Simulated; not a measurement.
**The (31-40) surface of hcp Cd in its 1x1 cell, outermost plane spacing 0.24 Å in the ideal cut**

All values below come from PBE (plane waves to 420 eV, PAW).

Model: 30-atom slab, 10.4 Å thick at the start (thin: gaps and levels are the slab's own), 7x4x1 mesh, Fermi-Dirac 0.1 eV, dipole correction, all atoms relaxed; held to the start's symmetry, so lower structures may exist; no spin, no spin-orbit, no U.

- surface energy (mean of both faces) = 0.49 J/m²
- surface energy before relaxation = 0.61 J/m²
- work function of the top face = 3.91 eV
- energy released by relaxation = 0.93 eV
- cost = about 80 core-minutes (a rough figure)
